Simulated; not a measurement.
Surface energy of the (100) surface of tetragonal BaTiO3 in its 1x1 cell (cut with top plane Ba + O, bottom plane 2 O + Ti), relaxed from an ideal cut (the real face may reconstruct), with unlike faces, outermost plane spacing 1.99 Å in the ideal cut, worked from total energies, which count from the potentials' own zero.

Calculation: PBE (plane waves to 420 eV, PAW).

Slab: 20 atoms, Ba4O12Ti4, 14.0 Å thick at the start; k 7x6x1, smearing 0.025 eV, dipole-corrected; all atoms relaxed; symmetry of the start imposed; no spin, no spin-orbit, no U.

```tsv
quantity	value
slab, Ba4O12Ti4	-40636.5834 eV
bulk cell, BaO3Ti, on the slab's in-plane mesh	-10159.6189 eV
area of one face	16.749 Å²
```

### Question
What surface energy follows, as the mean over the slab's two faces?

### Answer
the slab holds N = 4 bulk cells, so E(slab) − N·E(bulk) = 1.892 eV. Divided by 2A = 33.50 Å² this is 56.5 meV/Å², and with 1 eV/Å² = 16.02 J/m², γ = 0.91 J/m².
